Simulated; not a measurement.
Consider Si in the diamond structure (space group Fd-3m, No. 227; a = 5.4703 Å).

The other end (x = 1) is Ge in the diamond structure (space group Fd-3m, No. 227): 23.91 Å³/atom, gap zero.

Calculations: PBE (plane waves to 420 eV, PAW, scalar-relativistic without spin-orbit coupling).

Before the change:

| Item | Result |
|---|---|
| Band gap | 0.61 eV |

The change: Ge replaces 62.5 % of the Si, ordered in a cell of 8 atoms (starting symmetry P-4m2) and fully relaxed.

Starting cell:

```
Si3Ge5
1.0
    0.00000    -2.82796    -2.82796
    0.00000    -2.82796     2.82796
  -11.31185     0.00000     0.00000
Si Ge
3 5
Direct
  0.00000   0.00000   0.75000
  0.50000   0.50000   0.50000
  0.00000   0.00000   0.25000
  0.50000   0.50000   0.00000
  0.50000   0.00000   0.62500
  0.00000   0.50000   0.37500
  0.50000   0.00000   0.12500
  0.00000   0.50000   0.87500
```

What does the calculation give for the band gap, gap character and mixing energy after the change?

The band gap decreases by 0.155 eV (0.61 eV → 0.46 eV); the gap character (in this cell's own zone, which can be folded) amounts to indirect, Γ → X; the mixing energy is +0.02 eV/atom (to 0.01 eV only: unlike meshes or grids).

These are small ordered cells, not random alloys; other orderings at the same x differ. Stability against distortions was not tested. The zero or small gap of Ge can change with the level of theory. k-point labels follow each cell's own Brillouin zone.

The program is a first-principles code.
